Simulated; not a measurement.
CdSe under load (space group F-43m), the program with PBEsol with spin-orbit coupling, rigid bands. Condition of this run: hydrostatic pressure 5 GPa (the target of the relaxation), with the zinc-blende phase kept although CdSe turns to rock salt below this pressure. Band gap 0.51 eV, N_c = 3.89e17 cm⁻³ and N_v = 2.33e19 cm⁻³ at 300 K, conductivity masses of 0.0686 mₑ (electrons) and 0.669 mₑ (holes). Take k_BT = 0.02585 eV.

What thermal injection velocity √(2k_BT/πm) limits a ballistic channel?

2.05e7 cm/s for electrons and 6.58e6 cm/s for holes, a ratio of √(m_h/m_e) = 3.12, for dilute carriers.

Find the intrinsic carrier density and the intrinsic Fermi level.

n_i = √(N_c N_v) exp(−E_g/2k_BT) = 3.01e18 × exp(−9.86) = 1.6e14 cm⁻³. The level lies (k_BT/2) ln(N_v/N_c) = 53 meV from mid-gap (positive towards the conduction band). Each 0.1 eV added to the gap lowers n_i by a factor of 6.9.

Rigid bands with the computed gap, which PBEsol puts far too low for CdSe, so this n_i is orders of magnitude too high; masses take one relaxation time for all states.
